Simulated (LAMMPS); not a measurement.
Size series of Si, spheres cut from the diamond structure and heated in steps, very fast as is usual in MD. The energies above bulk are those at 0 K, before heating.

All values are model results, not measurements: classical MD, pair style tersoff/mod/c, file Si.tersoff.modc (LAMMPS).

```tsv
atoms	energy above bulk	surface mobile from
87	0.842 eV/atom	1113 K
175	0.621 eV/atom	1164 K
705	0.402 eV/atom	1316 K
```

Caution (2 of the 3 rows): the potential energy dips on heating as the particle rearranges, so no melting point is read from it. These are the two smaller particles. They have lost nearly all their crystalline order by the temperature listed, which therefore marks the onset of motion in a disordered particle, not at the surface of a crystal. The largest particle is still partly crystalline there.
